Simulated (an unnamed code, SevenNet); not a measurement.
**ScCl3 (R-3, No. 148): properties by level of theory**

```json
[
 {"level (code)": "SevenNet-0", "lattice parameter a (Å)": "6.492", "c axis length (Å)": "22.402"},
 {"level (code)": "PBE (unnamed code)", "lattice parameter a (Å)": "6.489", "c axis length (Å)": "20.348"},
 {"level (code)": "r²SCAN+rVV10 (unnamed code)", "lattice parameter a (Å)": "6.347", "c axis length (Å)": "17.581"}
]
```

Caveats: the cell comes from a level without a dispersion term, which matters for the spacing of layers, chains or molecules (PBE); the layers are nearly the same as under PBE but stand further apart, and the potential was trained on PBE and PBE+U data, which also lack a dispersion term, so its layer spacing is poorly determined (SevenNet-0); the cell moved over 20 % in volume from its start (SevenNet-0). The unnamed code's density-functional and Hartree–Fock values are scalar-relativistic unless marked +SOC, with PAW data made under PBE.

Computed values are for the static lattice.

The unnamed code is an electronic-structure program.
